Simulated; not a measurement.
Base system: PbSe in the rock salt structure (space group Fm-3m, No. 225; a = 6.178 Å).

One thing is altered: 0.0413 electrons added to each cell, a density of 7.0×10^20 cm⁻³, with a uniform compensating background at fixed cell and a 300 K Fermi–Dirac width.

Method: r2SCAN, spin-orbit coupling left out.

Base, band edges from the VBM (valence, conduction): X -3.20, 4.15; W -0.81, 2.20; L 0.00, 0.67; Γ -1.89, 4.99; K -2.34, 3.70; U -2.34, 3.70 eV.

Problem. Give the band edges at the high-symmetry points of the new zone, measured from its valence-band maximum.

Solution. 
```tsv
point	valence edge (eV)	conduction edge (eV)
Γ	-1.89	4.99
X	-3.21	4.14
U	-2.34	3.69
K	-2.34	3.69
L	0.00	0.65
W	-0.81	2.20
```

The gap is 0.65 eV, direct at L.

Carriers are added with a uniform compensating background; total energy and stress of such cells depend on the potential's zero and are not compared; many-body gap narrowing is missing at this level. Spin-orbit coupling, missing from the scalar runs, can matter with Pb. Whether these cells are dynamically stable was not tested.
